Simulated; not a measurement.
Adsorption energy and surface dipole of Cl on the 1x1 (111) surface of ScAl3 (cut with top plane 3 Al + Sc), one in a 1x1 cell, started at the site 'bridge Al-Al (span 2.9 Å)', worked from the runs' numbers; total energies count from the potentials' own zero.

Host crystal: ScAl3, a metal or without a clear band gap (PBE).

All values below come from PBE (plane waves to 420 eV, PAW).

Slab: 17 atoms, 7.4 Å thick at the start under the adsorbate (thin: gaps and levels are the slab's own); k 6x6x1, smearing 0.1 eV, dipole-corrected; 8 atoms held, the rest relaxed; symmetry of the start imposed; no spin, no spin-orbit, no U, no dispersion correction. At the end it sits in a threefold hollow, 2.55 Å from one Sc and 2.61 Å from two Al. In PBE it is, or lies within 0.03 eV of, the lowest of the starts that converged.

```json
[
 {"quantity": "slab with the adsorbate", "value": "-16077.804 eV"},
 {"quantity": "clean slab, same cell and mesh", "value": "-14996.012 eV"},
 {"quantity": "reference, ½ Cl2(g)", "value": "-1079.444 eV"},
 {"quantity": "area of the cell", "value": "29.20 Å²"},
 {"quantity": "change of the step from the bottom to the top vacuum level", "value": "0.205 eV"}
]
```

Q: What is the adsorption energy against this reference?

A: E(slab + adsorbate) − E(slab) − E(reference) = -2.35 eV, so in this state the adsorbate is more stable than in the reference, at a coverage of 3.42 a nm².

Q: What dipole does adsorption add to the slab along the outward normal (Helmholtz relation, ε₀ = 0.005526 e/(V·Å))?

A: p = −ε₀·A·ΔV = -0.033 e·Å = -0.16 D; its negative end points to the vacuum, which raises the vacuum level.
